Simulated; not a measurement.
Start from InHO₂ (space group Pmn2_1, No. 31; a = 3.292 Å, b = 4.563 Å, c = 5.294 Å).

It is then changed as follows: every lattice vector is stretched by 0.84 %, atoms relaxed at fixed cell.

Levels (PAW): PBEsol (420 eV, without spin-orbit coupling); PBEsol+SOC (420 eV, spin-orbit coupling included).

The geometry is relaxed with PBEsol.

- PBEsol lowest conduction level above the VBM at special points = Γ 1.82 eV; Y 4.41 eV; Z 4.65 eV; T 5.51 eV
- PBEsol valence-band top at Γ = 0.00, -0.05, -0.05 eV
- PBEsol pressure = -3.16 GPa
- PBEsol electron mass = 0.22 mₑ (at Γ)

### Question
What does PBEsol+SOC give at this geometry for the lowest conduction level above the VBM at special points, valence-band top at Γ, pressure and electron mass?

### Answer
The lowest conduction level above the VBM at special points changes from Γ 1.82 eV; Y 4.41 eV; Z 4.65 eV; T 5.51 eV to Γ 1.82 eV; Y 4.41 eV; Z 4.64 eV; T 5.51 eV; the valence-band top at Γ (three highest Kramers pairs, from the VBM) becomes 0.00, -0.04, -0.06 eV (PBEsol: 0.00, -0.05, -0.05 eV); the pressure is nearly the same (-3.16 GPa against -3.21 GPa); the electron mass remains 0.22 mₑ (at Γ).

Single points use the geometry relaxed with PBEsol. Differences between runs with and without spin-orbit coupling are approximate. The levels and masses belong to the bands next to the band gap. The cells carry an imposed strain or load. Masses are band curvatures over ±0.01 Å⁻¹ around the edge. Stability against distortions was not tested.
